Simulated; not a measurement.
CdSiP2: response to strain

Take CdSiP2 in the chalcopyrite structure (space group I-42d, No. 122; a = 5.6441 Å, c = 10.5000 Å) as the base. Axes: x, y, z lie along a, b, c of the conventional cell.

Strains are applied to the cell and any free atomic positions relax; under biaxial strain the out-of-plane vector relaxes too; under stress the whole cell relaxes.

Level of theory: PBEsol, PAW, cutoff 420 eV, no SOC.

Notes on the quantities. pressure: mean of the normal stresses, compression positive.

| variant | volume per atom | band gap | gap character | pressure |
|---|---|---|---|---|
| base | 20.91 Å³ | 1.24 eV | direct at Γ | 0.00 GPa |
| biaxial strain +0.81 %, plane normal [001], relaxed out of plane | 21.03 Å³ | 1.16 eV | direct at Γ | -0.54 GPa |
| isotropic strain −2.31 % | 19.49 Å³ | 1.08 eV | direct at Γ | 6.81 GPa |
| isotropic strain +1.80 % | 22.05 Å³ | 1.35 eV | direct at Γ | -3.92 GPa |
| uniaxial strain ε_xx = −1.40 % | 20.61 Å³ | 1.25 eV | direct at Γ | 1.22 GPa |
| tensor shear ε_yz = −2.13 % | 20.90 Å³ | 1.15 eV | direct at Γ | 0.01 GPa |
| uniaxial stress, 5 GPa compression along z | 20.04 Å³ | 0.17 eV | indirect, Γ → Γ–M (17 % along) | – |
| tensor shear ε_xz = +2.04 % | 20.90 Å³ | 1.15 eV | direct at Γ | 0.01 GPa |

Stability under load was not tested beyond the relaxation. A zero or small gap of CdSiP2 under uniaxial stress, 5 GPa compression along z can be the functional's error rather than a property of the material. k-point labels follow each cell's own Brillouin zone.
